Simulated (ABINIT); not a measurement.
Input and output of a self-consistent single point for CsBr (Pm-3m, 2 atoms in the cell) (ABINIT).

Computed with PBE, spin-orbit coupling, PAW (JTH v2.0 PBE PAW) (plane waves; ABINIT).

```xyz
2
Lattice="4.2900 0.0000 0.0000 0.0000 4.2900 0.0000 0.0000 0.0000 4.2900" Properties=species:S:1:pos:R:3 pbc="T T T"
Cs     0.0000     0.0000     0.0000
Br     2.1450     2.1450     2.1450
```

Reference input (self-consistent single point, DFT, PBE, plane waves, PAW (JTH v2.0 PBE PAW)): pseudos = [Cs.GGA_PBE-JTH.xml, Br.GGA_PBE-JTH.xml]; ecut = 21 Ha; pawecutdg = 42 Ha; pawxcdev = 0; occopt = 3; tsmear = 0.00036749 Ha; ngkpt = 8 8 8; nshiftk = 1; shiftk = 0 0 0; potentials = JTH v2.0 PBE PAW; nband = 13; kptopt = 1. This run's input differs from it in these lines:

```diff
@@ -19,6 +19,8 @@
 pawxcdev 0
+nspinor 2
+nspden 1
 occopt 3
 tsmear 0.00036749
-nband 13
-kptopt 1
+nband 28
+kptopt 4
 ngkpt 8 8 8
```

The program printed (abridged):

```
--- !BeginCycle
solver: {iscf: 17, nstep: 100, nline: 4, wfoptalg: 10, }
tolerances: {tolvrs: 1.00E-10, }
...

     iter   Etot(hartree)      deltaE(h)  residm     nres2
 ETOT  1  -34.173190502031    -3.417E+01 3.179E-02 7.672E-01
 ETOT  2  -34.196177815243    -2.299E-02 1.308E-02 1.435E-01
 ETOT  3  -34.195237753352     9.401E-04 7.007E-04 4.875E-02
 ETOT  4  -34.195118883530     1.189E-04 6.334E-04 4.825E-03
 ETOT  5  -34.195144486951    -2.560E-05 2.326E-04 2.906E-04
 ETOT  6  -34.195150234724    -5.748E-06 8.326E-05 5.617E-06
 ETOT  7  -34.195150355710    -1.210E-07 2.362E-05 6.244E-07
 ETOT  8  -34.195150375809    -2.010E-08 2.246E-05 1.695E-08
 ETOT  9  -34.195150376180    -3.713E-10 1.441E-05 1.393E-09
 ETOT 10  -34.195150376192    -1.165E-11 1.436E-05 7.437E-11
 At SCF step   10       nres2   =  7.44E-11 < tolvrs=  1.00E-10 =>converged.

 Cartesian components of stress tensor (hartree/bohr^3)
  sigma(1 1)= -3.07540411E-05  sigma(3 2)=  0.00000000E+00
  sigma(2 2)= -3.07540411E-05  sigma(3 1)=  0.00000000E+00
  sigma(3 3)= -3.07540411E-05  sigma(2 1)=  0.00000000E+00

 ----iterations are completed or convergence reached----

 reduced coordinates (array xred) for    2 atoms
       0.000000000000      0.000000000000      0.000000000000
       0.500000000000      0.500000000000      0.500000000000
 cartesian forces (eV/Angstrom) at end:
    1     -0.00000000000000    -0.00000000000000    -0.00000000000000
    2     -0.00000000000000    -0.00000000000000    -0.00000000000000
 frms,max,avg= 0.0000000E+00 0.0000000E+00   0.000E+00  0.000E+00  0.000E+00 e/A
   [... lines left out ...]
 Fermi (or HOMO) energy (hartree) =   0.09244   Average Vxc (hartree)=  -0.30322
 Fermi (or HOMO) energy (eV) =   2.51529   Average Vxc (eV)=  -8.25091
   [... lines left out ...]
'-kT*entropy'       :  2.50876363294883E-16
total_energy        : -3.41951492889687E+01
total_energy_eV     : -9.30497333452132E+02
...

-Cartesian components of stress tensor (GPa)         [Pressure=  9.0481E-01 GPa]
- sigma(1 1)= -9.04814976E-01  sigma(3 2)=  0.00000000E+00
- sigma(2 2)= -9.04814976E-01  sigma(3 1)=  0.00000000E+00
- sigma(3 3)= -9.04814976E-01  sigma(2 1)=  0.00000000E+00

 Calculation completed.
```

The run converged in 10 iterations. Against the reference run the pressure moves little (0.91 to 0.90 GPa) and the gap on the mesh goes from 4.505 to 4.324 eV.

The starting cell has typed, rounded lattice constants, without a prior relaxation at this level.

Cost on one core of a shared machine: roughly 4 min.
